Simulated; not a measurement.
Results of r²SCAN (plane waves, PAW) for AlB2-type HfB2.

Run with plane-wave cutoff 600 eV, 24×24×18 k mesh (along the axes of the cell as run), Fermi–Dirac smearing of the program's default width, scalar-relativistic PAW data made under PBE.

Computed at the level's own relaxed cell.

```xyz
3
Lattice="3.1366 0.0000 0.0000 -1.5683 2.7163 0.0000 0.0000 0.0000 3.4791" Properties=species:S:1:pos:R:3 pbc="T T T"
Hf     0.0000     0.0000     0.0000
B      1.5683     0.9054     1.7395
B      0.0000     1.8109     1.7395
```

Q: Give the elastic tensor (Voigt notation, GPa, ions relaxed, in the Cartesian axes of the cell as printed).

A: 
```
  621.0    63.3   122.1     0.0     0.0     0.0
   63.3   621.0   122.1     0.0     0.0     0.0
  122.1   122.1   459.3     0.0     0.0     0.0
    0.0     0.0     0.0   269.9     0.0     0.0
    0.0     0.0     0.0     0.0   269.9     0.0
    0.0     0.0     0.0     0.0     0.0   278.8
```

Spin–orbit coupling is not included.

Static lattice: no zero-point or thermal effects.
